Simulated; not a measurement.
# LaNiO₃ (space group R-3c, No. 167; non-magnetic)

LaNiO$_{3}$ is taken in the trigonal space group R-3c, hexagonal axes (No. 167), Pearson symbol hR10. Lattice parameters: a = 5.4094 Å, b = 5.4094 Å, c = 12.9432 Å, α = 90.00°, β = 90.00°, γ = 120.00°. La on 6a has 3 O at 2.441 Å and 6 O at 2.676 Å and 3 O at 2.968 Å. Ni on 6b is surrounded by 6 O at 1.916 Å (octahedral). O on 18e sees 2 Ni at 1.916 Å and 1 La at 2.441 Å and 2 La at 2.676 Å and 1 La at 2.968 Å (octahedral). (Neighbours: up to the widest gap in distance over summed covalent radii, below 1.35, at either atom; cation-cation and far metal-metal contacts left out.)
(The calculation used a cell of 10 atoms; values per cell refer to that cell.)

Computed with plane-wave PAW DFT at the PBEsol level (unnamed code 420 eV), spin-orbit coupling left out. Settings: 11×11×11 k-points, 0.05 eV Fermi–Dirac smearing.

Volume per atom: 10.93 Å³
Density: 7.46 g/cm³
Band gap: zero
Total energy: -2730.471 eV/atom (σ→0; compares only within this code and set-up)

No phonon test of stability was made. Seeded moments were not kept for the base. No Hubbard U is applied and the magnetic state is the run's own (LaNiO3 non-magnetic); small cells can't hold the antiferromagnetic order that many such compounds have, so gaps and moments can be off. The final runs are not spin-polarised.
